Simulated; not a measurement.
We consider cubic perovskite BaLiF3, described by BLYP (PAW).

Run with plane-wave cutoff 520 eV, 8×8×8 k mesh, Fermi–Dirac smearing 0.01 eV, scalar-relativistic PAW data made under PBE.

The direct gap at Γ against volume; x = 100 ln(V/13.574 Å³). One gap is withheld.

```json
[
 {"V (Å³/atom)": "12.760", "x": "-6.18", "gap (eV)": "?"},
 {"V (Å³/atom)": "13.031", "x": "-4.08", "gap (eV)": "6.882"},
 {"V (Å³/atom)": "13.303", "x": "-2.02", "gap (eV)": "6.841"},
 {"V (Å³/atom)": "13.574", "x": "0.00", "gap (eV)": "6.798"},
 {"V (Å³/atom)": "13.846", "x": "1.98", "gap (eV)": "6.756"},
 {"V (Å³/atom)": "14.117", "x": "3.92", "gap (eV)": "6.713"},
 {"V (Å³/atom)": "14.389", "x": "5.83", "gap (eV)": "6.670"}
]
```

Problem. Fit a straight line to the rows shown, give the volume deformation potential and predict the withheld gap.

Solution. Means of the 6 rows: x̄ = 0.938, ȳ = 6.7767 eV. Σ(x − x̄)(y − ȳ) = -1.4721 and Σ(x − x̄)² = 68.720, so the slope is -0.0214 eV per unit of x, and dE_g/d ln V = -2.1 eV. At x = -6.18: 6.7767 + (-0.0214) × (-6.18 − (0.938)) = 6.929 eV. The run gives 6.923 eV, 0.006 eV below the line.

Spin–orbit coupling is not included.

Note: the relaxation could not lower the start's symmetry, so the cell can be a saddle point above a distorted one.
